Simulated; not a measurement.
A calculation on L1₂ (Cu3Au-type) Pt₃Co returned lattice constant a 3.945 Å, bulk modulus 180 GPa, formation enthalpy -0.361 eV/atom.

Which level of theory produced these numbers?
(A) revPBE
(B) B3LYP (VWN-RPA form)
(C) PBE
(D) PBE-D4

B, B3LYP (VWN-RPA form)

The others give: revPBE 3.904 Å, 213 GPa, -0.069 eV/atom; PBE-D4 3.849 Å, 249 GPa, -0.046 eV/atom; PBE 3.885 Å, 228 GPa, -0.060 eV/atom.

Pt₃Co is a metal, and B3LYP was made for molecules: its correlation part doesn't reproduce the uniform electron gas. Its formation enthalpy here, far more negative than at the other three levels, shouldn't be taken as the alloy's real stability.

Unless a cell is named, each level is at its own relaxed cell (B3LYP (VWN-RPA form) 15.35, PBE 14.66, PBE-D4 14.25, revPBE 14.88 Å³/atom).

Spin-polarised runs: revPBE (parallel moments), PBE-D4 (parallel moments), PBE (parallel moments), B3LYP (VWN-RPA form) (parallel moments).

The program's density-functional and Hartree–Fock values are scalar-relativistic unless marked +SOC, with PAW data made under PBE.
